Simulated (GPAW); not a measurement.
A short convergence ladder for MoSi2 (I4/mmm, 3 atoms in the cell)

```
CELL_PARAMETERS angstrom
     -1.59698     1.59698     3.90537
      1.59698    -1.59698     3.90537
      1.59698     1.59698    -3.90537
ATOMIC_POSITIONS crystal
  Si 0.66500 0.66500 0.00000
  Si 0.33500 0.33500 0.00000
  Mo 0.00000 0.00000 0.00000
```

Base method: PBE, GPAW PAW datasets PBE (gpaw-data 1.0.1) (plane waves; GPAW 25.7.0).

Base settings: mode = pw; ecut = 600 eV; xc = PBE; kpts = 7 7 7; mesh shift (steps) = 0 0 0; occupations.name = methfessel-paxton; occupations.width = 0.1 eV; occupations.order = 0; nbands = -7; symmetry.symmorphic = false.

**The force threshold of a relaxation**

On MoSi2 (I4mm, 3 atoms in the cell): one atom moved by 0.15 angstrom.

In this ladder: convergence.density = 1e-05 e/electron; optimizer = BFGS.

The mesh stays at the base's, so the ladder's end is converged at best in this setting alone.

Only quantities that move along the ladder and can be compared are tabulated.

| fmax | largest force left (eV/Å) | relaxation steps |
|---|---|---|
| 0.2 eV/Å | 0.0656 | 2 |
| 0.1 eV/Å | 0.0656 | 2 |
| 0.05 eV/Å | 0.0390 | 3 |
| 0.03 eV/Å | 0.0131 | 4 |
| 0.02 eV/Å | 0.0131 | 4 |
| 0.01 eV/Å | 0.0027 | 5 |
| 0.005 eV/Å | 0.0027 | 5 |
| 0.002 eV/Å | 0.0014 | 6 |
| 0.001 eV/Å | 0.0010 | 8 |

Coarsest fmax that holds the largest force left within 0.005 eV/Å of the last step, with all finer ones: 0.01 eV/Å; the step before is off by 0.012 eV/Å.

On the base run: the starting cell has typed, rounded lattice constants, without a prior relaxation at this level. Its lattice was rescaled by up to half a per cent. Spin polarisation is off. In the base run, with a pressure of about 5 GPa the cell is away from its equilibrium volume at this level.
